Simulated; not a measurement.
Functionals compared on monolayer GaS, in the program (plane waves, PAW). The structure was relaxed with PBE; the other rows are single points on it. Cutoff 420 eV (500 eV for r2SCAN). HSE06 used the coarser mesh 6x6x1.

Model: 4-atom slab, 12x12x1 mesh, Fermi-Dirac 0.025 eV, dipole correction, all atoms relaxed; symmetry of the start imposed; no spin, no spin-orbit, no U. These notes are the PBE run's.

```json
[
 {"functional": "PBE", "gap of the slab on its k-mesh (eV)": "2.36", "highest filled level below the top vacuum level (eV)": "6.23", "rough cost of the single point": "–"},
 {"functional": "LDA", "gap of the slab on its k-mesh (eV)": "2.17", "highest filled level below the top vacuum level (eV)": "6.43", "rough cost of the single point": "about 16 core-seconds (a rough figure)"},
 {"functional": "PBEsol", "gap of the slab on its k-mesh (eV)": "2.29", "highest filled level below the top vacuum level (eV)": "6.24", "rough cost of the single point": "roughly 17 core-seconds"},
 {"functional": "r2SCAN", "gap of the slab on its k-mesh (eV)": "___", "highest filled level below the top vacuum level (eV)": "___", "rough cost of the single point": "about 30 core-seconds (a rough figure)"}
]
```

Task: Complete the blanks.

Result: 
- r2SCAN, gap of the slab on its k-mesh (eV): 2.79
- r2SCAN, highest filled level below the top vacuum level (eV): 6.50

The program is an electronic-structure code.
